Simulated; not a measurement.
Time series of an NVE run of Pt (fcc), cell Pt32, begun in the crystal structure, held near 7 GPa [in the run: it stayed crystalline; density 21.08 g/cm³, volume +2 % from the start crystal's]. Method: PBE (plane waves, PAW). Free energies are counted from the first row's. On the run's last frame a denser k-mesh moved the forces by 0.031 eV/Å rms, the static pressure by 0.38 GPa and the free energy by -3 meV/atom, which is about how far such values are converged.

| t (fs) | F − F0 (eV) | E_kin (eV) | P (GPa) |
|---|---|---|---|
| 0.0 | 0.000 | 1.259 | 6.52 |
| 72.0 | 0.303 | 0.956 | 6.91 |
| 144.0 | 0.182 | 1.078 | 6.71 |
| 216.0 | 0.093 | 1.166 | 6.60 |
| 288.0 | 0.285 | 0.974 | 6.88 |
| 360.0 | 0.177 | 1.082 | 6.76 |
| 432.0 | 0.090 | 1.169 | 6.63 |
| 504.0 | 0.142 | 1.117 | 6.67 |
| 576.0 | 0.156 | 1.103 | 6.71 |
| 648.0 | 0.239 | 1.020 | 6.79 |
| 720.0 | 0.074 | 1.185 | 6.61 |
| 792.0 | 0.289 | 0.970 | 6.90 |
| 864.0 | 0.134 | 1.125 | 6.68 |
| 936.0 | 0.046 | 1.212 | 6.57 |
| 1008.0 | 0.165 | 1.094 | 6.70 |
| 1080.0 | 0.220 | 1.039 | 6.83 |
| 1152.0 | 0.243 | 1.017 | 6.79 |
| 1224.0 | 0.073 | 1.186 | 6.63 |
| 1296.0 | 0.342 | 0.918 | 6.96 |
| 1368.0 | 0.053 | 1.206 | 6.57 |
| 1440.0 | 0.167 | 1.092 | 6.79 |
| 1512.0 | 0.257 | 1.003 | 6.81 |
| 1584.0 | 0.245 | 1.015 | 6.91 |
| 1656.0 | 0.073 | 1.187 | 6.55 |
| 1728.0 | 0.246 | 1.014 | 6.87 |
| 1800.0 | 0.157 | 1.103 | 6.72 |
| 1872.0 | 0.159 | 1.101 | 6.74 |
| 1944.0 | 0.179 | 1.080 | 6.78 |
| 2016.0 | 0.257 | 1.003 | 6.79 |
| 2088.0 | 0.162 | 1.097 | 6.72 |
| 2160.0 | 0.117 | 1.142 | 6.69 |
| 2232.0 | 0.185 | 1.074 | 6.77 |
| 2304.0 | 0.146 | 1.113 | 6.69 |
| 2376.0 | 0.331 | 0.929 | 6.91 |
| 2448.0 | -0.089 | 1.348 | 6.37 |
| 2520.0 | 0.383 | 0.877 | 7.05 |
| 2592.0 | 0.044 | 1.215 | 6.55 |
| 2664.0 | 0.133 | 1.126 | 6.69 |
| 2736.0 | 0.286 | 0.974 | 6.87 |
| 2808.0 | 0.147 | 1.112 | 6.74 |
| 2880.0 | 0.043 | 1.216 | 6.55 |
| 2952.0 | 0.223 | 1.036 | 6.81 |
| 3024.0 | 0.248 | 1.011 | 6.91 |
| 3096.0 | 0.065 | 1.194 | 6.54 |
| 3168.0 | 0.148 | 1.111 | 6.70 |
| 3240.0 | 0.330 | 0.930 | 6.88 |
| 3312.0 | 0.094 | 1.165 | 6.62 |
| 3384.0 | 0.117 | 1.142 | 6.64 |
| 3456.0 | 0.321 | 0.939 | 6.90 |
| 3528.0 | -0.106 | 1.364 | 6.35 |
| 3600.0 | 0.276 | 0.983 | 6.82 |
| 3672.0 | 0.116 | 1.143 | 6.67 |
| 3744.0 | 0.261 | 0.999 | 6.86 |
| 3816.0 | 0.149 | 1.110 | 6.70 |
| 3888.0 | 0.174 | 1.086 | 6.74 |
| 3960.0 | 0.093 | 1.166 | 6.61 |
| 4032.0 | 0.093 | 1.166 | 6.64 |
| 4104.0 | 0.220 | 1.040 | 6.82 |
| 4176.0 | 0.273 | 0.987 | 6.88 |
| 4248.0 | 0.132 | 1.127 | 6.71 |
| 4320.0 | 0.219 | 1.041 | 6.79 |
| 4392.0 | -0.015 | 1.274 | 6.52 |
| 4464.0 | 0.300 | 0.960 | 6.96 |
| 4536.0 | 0.100 | 1.159 | 6.63 |
| 4608.0 | 0.126 | 1.134 | 6.71 |
| 4680.0 | 0.327 | 0.932 | 6.95 |
| 4752.0 | 0.072 | 1.187 | 6.61 |
| 4824.0 | 0.163 | 1.096 | 6.71 |
| 4896.0 | 0.024 | 1.234 | 6.55 |
| 4968.0 | 0.313 | 0.947 | 6.96 |
| 5040.0 | 0.130 | 1.129 | 6.61 |
| 5112.0 | 0.186 | 1.073 | 6.78 |
| 5184.0 | 0.192 | 1.068 | 6.72 |
| 5256.0 | 0.236 | 1.023 | 6.85 |
| 5328.0 | -0.028 | 1.286 | 6.46 |
| 5400.0 | 0.277 | 0.982 | 6.86 |

Problem. Estimate the mean temperature and pressure of the run and judge its energy conservation.

Solution. With 3N − 3 = 93 degrees of freedom, T = 2⟨E_kin⟩/((3N − 3)k_B) = 272 K over all steps; mean pressure 6.73 GPa; F + E_kin drifts by 0.00 meV/atom per ps, negligible against the kinetic energy.
